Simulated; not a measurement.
**Competing hops of interstitial H in BeSe (F-43m), charge state +1**

Consider interstitial H in BeSe (F-43m), charge state +1. Method: PBE, PAW (plane waves to 420 eV).

64-site cell at the relaxed PBE lattice, the Γ point alone, smearing 0.01 eV, spin-restricted, no finite-size correction. Energies are static. The charge state is imposed; whether it is stable for some Fermi level was not computed. Sites that were not tried may lie lower.

Barriers: single points on a 2×2×2 k-point mesh shifted by half a step at the bands' geometries.

| Route | Start site over the lowest site run (eV) | Hop (Å) | Forward barrier (eV) | Backward barrier (eV) | Neighbours at the start | Neighbours at the saddle | Saddle order | Forward, on the band's own sampling (eV) |
|---|---|---|---|---|---|---|---|---|
| a concerted move, in which H travels most | 0.00 | 1.84 | 0.27 | 0.27 | Be at 1.84; Se at 1.48 Å | Be at 1.58; 2 Se at 1.81 Å | not checked, on a symmetry element | 0.29 |

Paths come from nudged elastic bands with a climbing image.  A band can be held on a symmetry element, so unchecked saddle points there may be too high. A further band (a concerted move, in which H travels most, 3.12 Å) gave 0.35 eV forward on its own sampling, 0.35 eV above the lowest site run, but a shoulder points to a second hump between its images, so it is not taken as a result.

The whole set of runs took about 1.5 core-hours (a rough figure).
